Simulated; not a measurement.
A periodic cell of NaF (rock salt) whose third vector is tilted, so that it holds one planar fault; atoms relaxed along the normal.

```yaml
crystal:
  lattice:
    - [3.32419, 0.00000, 0.00000]
    - [-1.66210, 2.87884, 0.00000]
    - [0.83105, 0.00000, 16.28515]
  atoms:
    - { symbol: Na, position: [0.76260, 0.00000, 0.94961] }
    - { symbol: F, position: [0.94638, 0.00000, 0.21448] }
    - { symbol: Na, position: [0.30092, 0.66667, 0.12966] }
    - { symbol: F, position: [0.23873, 0.66667, 0.37840] }
    - { symbol: Na, position: [0.59323, 0.33333, 0.29373] }
    - { symbol: F, position: [0.65395, 0.33333, 0.05086] }
    - { symbol: Na, position: [0.88559, 0.00000, 0.45765] }
    - { symbol: F, position: [0.82346, 0.00000, 0.70617] }
    - { symbol: Na, position: [0.17794, 0.66667, 0.62158] }
    - { symbol: F, position: [0.11579, 0.66667, 0.87019] }
    - { symbol: Na, position: [0.47032, 0.33333, 0.78537] }
    - { symbol: F, position: [0.53109, 0.33333, 0.54231] }
```

k-points: Γ-centred 9×9×2 mesh; occupations: Fermi-Dirac, 0.050 eV; spin polarisation not allowed. Scalar-relativistic, no spin-orbit coupling.

### Question
By how much is the crystal slipped, and what fault energy does PBE give against the unslipped cell?

### Answer
On the {111} plane the upper crystal moved by 3/12 of 1/2<110>, a shift of (0.83, 0.00) Å; the fault energy is 431 mJ/m² at the held height of the stack.
